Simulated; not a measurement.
Density of states of HfS₂ (P-3m1) below the valence band maximum, r2SCAN+D4 with spin-orbit coupling, rigid bands; cell volume 68.4 Å³.

(energy from edge (eV), 10⁻³ states/eV/cell): (0.006, 440); (0.031, 374); (0.056, 393); (0.081, 425); (0.106, 462); (0.131, 506); (0.156, 571); (0.181, 614); (0.206, 654); (0.231, 718); (0.256, 777); (0.281, 837); (0.319, 914); (0.344, 949); (0.369, 984); (0.394, 1020); (0.419, 1060); (0.444, 1100); (0.469, 1140); (0.494, 1180); (0.519, 1230); (0.544, 1270); (0.569, 1320); (0.594, 1370)

Question: What effective density of states at 300 K does this give (∫ g(E) exp(−E/k_BT) dE, both spins, divided by the cell's size)?

Answer: 1.7e20 cm⁻³, a density-of-states mass of 3.5 mₑ, valleys and band degeneracy included.

Geometry: cell and atoms relaxed with r2SCAN+D4.

Computed structure with no diffraction record at hand here (it may be known, metastable or hypothetical): HfS2 (P-3m1).
